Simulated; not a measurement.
Start of a relaxation of (ZnSe)6/(CdSe)6 wurtzite (0001) superlattice on CdSe -2.0% (ZnSe held in this type, which need not be the stable form):

```
CELL_PARAMETERS angstrom
      4.29515     0.00000     0.00000
     -2.14757     3.71971     0.00000
      0.00000     0.00000    40.77662
ATOMIC_POSITIONS crystal
  Zn 0.33333 0.66667 0.00000
  Se 0.33333 0.66667 0.05843
  Zn 0.66667 0.33333 0.07771
  Se 0.66667 0.33333 0.13614
  Zn 0.33333 0.66667 0.15541
  Se 0.33333 0.66667 0.21385
  Zn 0.66667 0.33333 0.23312
  Se 0.66667 0.33333 0.29155
  Zn 0.33333 0.66667 0.31082
  Se 0.33333 0.66667 0.36926
  Zn 0.66667 0.33333 0.38853
  Se 0.66667 0.33333 0.44696
  Cd 0.33333 0.66667 0.46903
  Se 0.33333 0.66667 0.53592
  Cd 0.66667 0.33333 0.55799
  Se 0.66667 0.33333 0.62489
  Cd 0.33333 0.66667 0.64695
  Se 0.33333 0.66667 0.71385
  Cd 0.66667 0.33333 0.73591
  Se 0.66667 0.33333 0.80281
  Cd 0.33333 0.66667 0.82487
  Se 0.33333 0.66667 0.89177
  Cd 0.66667 0.33333 0.91383
  Se 0.66667 0.33333 0.98073
```

The numbers are results of PBE (plane waves to 420 eV, PAW), not measurements. No spin–orbit coupling. Its k-point mesh 9×9×1, Fermi–Dirac width 0.01 eV.

Held fixed: cell quantities a, b, angles; free forces relaxed under 0.02 eV/Å.

What does it relax into, and how much energy is released?

The energy falls by 0.275 eV, and the end has space group P3m1, which the start had and the run cannot lower.

```
CELL_PARAMETERS angstrom
      4.29515     0.00000     0.00000
     -2.14757     3.71971     0.00000
      0.00000     0.00000    41.12607
ATOMIC_POSITIONS crystal
  Zn 0.33333 0.66667 0.99690
  Se 0.33333 0.66667 0.05753
  Zn 0.66667 0.33333 0.07513
  Se 0.66667 0.33333 0.13578
  Zn 0.33333 0.66667 0.15343
  Se 0.33333 0.66667 0.21408
  Zn 0.66667 0.33333 0.23174
  Se 0.66667 0.33333 0.29238
  Zn 0.33333 0.66667 0.31006
  Se 0.33333 0.66667 0.37069
  Zn 0.66667 0.33333 0.38817
  Se 0.66667 0.33333 0.44860
  Cd 0.33333 0.66667 0.47193
  Se 0.33333 0.66667 0.53689
  Cd 0.66667 0.33333 0.56036
  Se 0.66667 0.33333 0.62532
  Cd 0.33333 0.66667 0.64877
  Se 0.33333 0.66667 0.71373
  Cd 0.66667 0.33333 0.73718
  Se 0.66667 0.33333 0.80214
  Cd 0.33333 0.66667 0.82558
  Se 0.33333 0.66667 0.89055
  Cd 0.66667 0.33333 0.91409
  Se 0.66667 0.33333 0.97930
```
